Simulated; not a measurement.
Cell and atoms of amorphous Si$_{20}$B$_{10}$N$_{30}$:

```xyz
60
Lattice="8.9017 0.0000 0.0000 0.0000 8.9017 0.0000 0.0000 0.0000 8.9017" Properties=species:S:1:pos:R:3 pbc="T T T"
Si     5.7866     5.3380     0.0851
Si     2.4287     8.8550     1.5300
Si     0.5008     2.0639     2.1679
Si     6.2146     2.6981     5.5774
Si     4.0069     8.3504     3.9016
Si     8.8504     0.0383     6.2437
Si     8.1509     6.1603     6.1064
Si     1.0269     7.2395     8.2101
Si     3.4470     4.1747     6.2504
Si     4.9070     1.2093     0.6371
Si     8.3179     3.3553     3.8363
Si     5.7744     6.2725     5.2349
Si     2.0722     0.5590     4.2997
Si     2.4353     4.0557     2.8721
Si     7.7307     5.3877     2.9846
Si     3.3949     6.6413     1.2150
Si     0.6765     2.7894     6.2566
Si     5.1360     3.1528     8.3713
Si     5.2011     4.7620     2.3051
Si     2.3135     2.6674     8.8626
B      3.7054     6.4423     7.3463
B      5.8589     1.8882     3.0596
B      4.0553     3.2394     3.8710
B      0.2195     1.2167     8.5522
B      6.3214     0.1715     5.0527
B      7.7603     5.8075     0.1457
B      7.0464     0.7668     0.9566
B      1.8364     7.2421     5.7373
B      1.2329     4.6159     4.4151
B      6.4612     0.8316     7.4059
N      4.5322     3.2972     5.2080
N      5.9567     2.1583     7.1519
N      2.3332     6.8757     7.0569
N      8.3969     1.3374     0.9151
N      6.2293     1.4463     4.3730
N      3.4515     3.5012     7.8621
N      4.3235     6.3784     8.6543
N      1.3850     0.6800     2.7205
N      1.8659     7.3660     0.8042
N      0.3509     7.4254     5.6195
N      0.9700     1.2336     5.4562
N      8.5783     6.1065     7.8523
N      8.2301     5.7526     1.4620
N      0.3916     8.8546     7.9161
N      6.2357     0.2881     8.7156
N      0.8401     2.4325     7.9406
N      2.5511     7.7563     4.6362
N      6.1062     5.6054     3.6205
N      5.4638     7.9644     4.7702
N      8.8638     5.3181     4.4188
N      3.5167     5.2394     2.1860
N      4.3638     5.7222     6.1990
N      6.0576     1.0307     1.9628
N      7.9318     3.1559     5.5687
N      7.1450     0.1449     6.2758
N      1.6552     3.2185     1.5107
N      3.1418     1.1441     0.4704
N      3.8383     8.0427     2.1954
N      5.0725     3.0942     2.8342
N      1.7558     4.0781     5.7245
```

Computed with PBE, scalar-relativistic without spin-orbit coupling (plane waves to 420 eV, PAW). The usual formal charges leave 20 electrons over, so the level spacing at the Fermi energy parts defect or band states and needn't be the band gap.

The cell was made by melting and quenching with the CHGNet potential and then relaxed with DFT. N atoms were pushed apart under 1.9 Å during the dynamics, to hinder bonds among them. The hot cell started wider than the set density and was brought back towards it in steps. It is the lowest in DFT energy of 2 quenches. It is a model cell: composition and starting density were chosen by hand, and all elements were melted together. No dispersion term was used. Its density started from a set value of 2.40 and ended at 2.57 g/cm³. The simulated quench (nominally 630 K/ps over its main leg) is rapid and tends to freeze in more defects than a deposited or slowly cooled glass has. A cell of this size samples the disorder only roughly. The volume was free in the relaxation, at fixed shape. Stress components on the final sampling reach 4.6 GPa. On a 2×2×2 Γ-centred mesh force components of up to 0.24 eV/Å stay, since the relaxation ran on the zone centre alone. Cycles of charging lowered its energy after that relaxation.

Bonds are counted up to Si-Si 2.60 Å, Si-B 2.28 Å, Si-N 2.24 Å, B-B 1.97 Å, B-N 1.72 Å, N-N 1.70 Å. Two cations that share two anions don't count as bonded, nor two that share one unless they lie closer than Si-Si 2.38 Å, Si-B 2.09 Å, B-B 1.80 Å.

Task: Give the coordination numbers, mean bond lengths and angles.

Result: 
The mean coordination of Si by anions comes out as 3.15 (1 with 1, 3 with 2, 8 with 3, 8 with 4); 17 close contacts or bonds to cations besides, the mean coordination of B by anions comes out as 2.70 (3 with 2, 7 with 3); 3 close contacts or bonds to cations besides and the mean coordination of N is 3.00 (1 with 2, 28 with 3, 1 with 4). The mean Si-N bond is 1.770 Å (spread 0.065 Å, 63 counted), the mean B-N bond is 1.455 Å (spread 0.030 Å, 27 counted) and the mean Si-Si bond comes out as 2.351 Å (spread 0.086 Å, 7 counted). The mean Si-B bond is 2.045 Å (spread 0.018 Å, 3 counted), the bond angle at Si is mean 108.3°, spread 16.3° and the bond angle at B is mean 119.5°, spread 7.1°. The bond angle at N is mean 116.7°, spread 15.0°.

Task: Counting all bonds, those between cations included, which atoms depart from the most common coordination of their element?

Result: N43 has 2 (B26 1.40 Å, Si15 1.64 Å); N50 has 4 (B29 1.45 Å, Si15 1.83 Å, Si7 2.02 Å, Si11 2.12 Å).
